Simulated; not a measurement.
C interstitial started as a split pair with C in diamond (start: split with C along <100>; 64-site cell, 2×2×2 shifted sampling). Method: PBE, PAW (plane waves to 420 eV). Total energies of the localised charge states, counted from that of charge +1, and their image corrections (point charge with alignment); the host's valence-band maximum lies at 13.244 eV on the cells' energy zero and its gap is 4.13 eV.

| charge | moment (μB) | E − E(first) (eV) | correction (eV) |
|---|---|---|---|
| +1 | 1.0 | 0.000 | 0.660 |
| 0 | 2.0 | 14.756 | 0.000 |
| −1 | 1.0 | 31.196 | 0.188 |

Q: Derive the transition levels above the valence-band maximum and say which of them are thermodynamic.

A: A level is the Fermi energy at which two charges have equal formation energy: ε(q/q′) = [E(q′) + corr(q′) − E(q) − corr(q)] / (q − q′) − E_VBM.
ε(+1/0) = [(14.756 + 0.000) − (0.000 + 0.660)] / 1 − 13.244 = 0.85 eV
ε(0/−1) = [(31.196 + 0.188) − (14.756 + 0.000)] / 1 − 13.244 = 3.38 eV
Thermodynamic levels at least 0.1 eV inside the gap: (+1/0) at 0.85 eV; (0/−1) at 3.38 eV. They hold to tenths of an eV in this cell. Only the charges listed were compared. The geometries come from one start. Flagged in the runs: a doubtful potential alignment.
